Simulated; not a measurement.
Worked example: self-consistent single point of a (111) slab of Na2Te (cut from a parent of space group no. 225; 6 atoms in the cell) in the unnamed code.

Method of the run: LDA (PW92), default PAW files made with PBE (plane waves; the unnamed code).

The change in words: vacuum of 8 angstrom (first run: 14 Å). Reference geometry:
```yaml
crystal:
  lattice:
    - [5.15322, 0.00000, 0.00000]
    - [2.57661, 4.46282, 0.00000]
    - [0.00000, 0.00000, 20.31140]
  atoms:
    - { symbol: Na, position: [0.00000, 0.00000, 0.34463] }
    - { symbol: Na, position: [0.66667, 0.66667, 0.44821] }
    - { symbol: Na, position: [0.33333, 0.33333, 0.55179] }
    - { symbol: Na, position: [0.00000, 0.00000, 0.65537] }
    - { symbol: Te, position: [0.33333, 0.33333, 0.39642] }
    - { symbol: Te, position: [0.66667, 0.66667, 0.60358] }
```

Reference input (self-consistent single point, DFT, LDA (PW92), plane waves, default PAW files made with PBE): basis.ecutwfc = 420 eV; kpoints.mp_grid.grid = 5 5 1; hamiltonian.xc = lda; hamiltonian.pseudopotentials = {kind: paw} (the program's default PAW files); scf.occupations.method = fermi_dirac; scf.occupations.width = 0.02 eV. This run's input differs from it in these lines:

Unnamed-code input:
```diff
@@ -4,10 +4,10 @@
     - [2.576612, 4.462822, 0.000000]
-    - [0.000000, 0.000000, 20.311402]
+    - [0.000000, 0.000000, 14.311403]
   atoms:
-    - { symbol: Na, position: [0.000000, 0.000000, 0.344634] }
-    - { symbol: Na, position: [0.666667, 0.666667, 0.448211] }
-    - { symbol: Na, position: [0.333333, 0.333333, 0.551789] }
-    - { symbol: Na, position: [0.000000, 0.000000, 0.655366] }
-    - { symbol: Te, position: [0.333333, 0.333333, 0.396423] }
-    - { symbol: Te, position: [0.666667, 0.666667, 0.603577] }
+    - { symbol: Na, position: [0.000000, 0.000000, 0.279497] }
+    - { symbol: Na, position: [0.666667, 0.666667, 0.426499] }
+    - { symbol: Na, position: [0.333333, 0.333333, 0.573501] }
+    - { symbol: Na, position: [0.000000, 0.000000, 0.720503] }
+    - { symbol: Te, position: [0.333333, 0.333333, 0.352999] }
+    - { symbol: Te, position: [0.666667, 0.666667, 0.647001] }
 basis:
```

Log, with long lists cut:

```
SCF iter   1: F=—  HF=-19525.591281 eV  |F-HF|=—  |Δ(HF+E_count)|=         —  Δρ=4.35e-3  dr2=2.91e-2  ethr=1.77e-3  ⟨swp⟩=9.4  Hψ=893  notcnv=0
all-band conjugate gradients solve this SCF's bands
preconditioner: auto → Resta (q_TF=auto, 2.098 Å⁻¹)
SCF iter   2: F=—  HF=-19525.576363 eV  |F-HF|=—  |Δ(HF+E_count)|=   1.49e-2  Δρ=1.33e-3  dr2=3.52e-3  ethr=4.29e-5  ⟨swp⟩=3.0  Hψ=453  notcnv=0  defer=13
   [... lines left out ...]
SCF iter   4: F=—  HF=-19525.576430 eV  |F-HF|=—  |Δ(HF+E_count)|=   1.00e-4  Δρ=4.30e-5  dr2=1.41e-5  ethr=8.02e-7  ⟨swp⟩=2.0  Hψ=233  notcnv=0  defer=13
SCF iter   5: F=—  HF=-19525.576428 eV  |F-HF|=—  |Δ(HF+E_count)|=   1.98e-6  Δρ=1.81e-5  dr2=1.66e-6  ethr=2.07e-8  ⟨swp⟩=2.0  Hψ=355  notcnv=0  defer=13
SCF iter   6: F=—  HF=-19525.576428 eV  |F-HF|=—  |Δ(HF+E_count)|=   6.52e-7  Δρ=5.66e-6  dr2=2.18e-7  ethr=2.44e-9  ⟨swp⟩=2.0  Hψ=224  notcnv=0  defer=13
SCF iter   7: F=-19525.576428 eV  HF=-19525.576428 eV  |F-HF|=5.96e-9  |Δ(HF+E_count)|=   5.96e-8  Δρ=1.25e-6  dr2=1.44e-8  ethr=1.47e-10  ⟨swp⟩=11.6  Hψ=865  notcnv=0
SCF 1 converged in 7 iterations: F = -19525.576428 eV  dr2 = 1.44e-8
Free energy (F): -19525.576428 eV
Internal energy: -19525.576428 eV  (E = F + TS)
E sigma→0 (E₀):  -19525.576428 eV
Fermi energy:    0.826408 eV
--- Forces (eV/Å), atoms counted from 1 ---
  atom   1  Na     0.00000000     0.00000000     0.29662722
  atom   2  Na    -0.00000000     0.00000000     0.03620758
  atom   3  Na     0.00000000     0.00000000    -0.03620758
  atom   4  Na    -0.00000000     0.00000000    -0.29662722
  atom   5  Te     0.00000000     0.00000000    -0.12962641
  atom   6  Te    -0.00000000    -0.00000000     0.12962641
--- Stress (GPa, compression-positive) ---
       -1.410821      -0.000000      -0.000000
       -0.000000      -1.410821      -0.000000
       -0.000000      -0.000000      -0.676628
  P = ⅓ Tr σ = -1.1661 GPa (-11.661 kbar)
  The stress holds the Pulay correction. Without it, at fixed plane waves, as pw.x and ABINIT print it: P = -1.1728 GPa
```

The run converged in 7 iterations. Against the reference run the free energy hardly moves (within 1 meV/atom), the largest force hardly changes (0.296 to 0.297 eV/Å) and the gap on the mesh goes from 1.896 to 1.832 eV.

The starting cell comes from a database of computed structures (which also holds hypothetical and non-ambient phases and stackings), without a prior relaxation at this level. The slab is cut from that crystal, and its faces are unrelaxed. Its lattice was rescaled by up to half a per cent. Spin-orbit coupling is off. Spin polarisation is off, though cut faces can carry moments; a gap of a slab can lie between surface states.
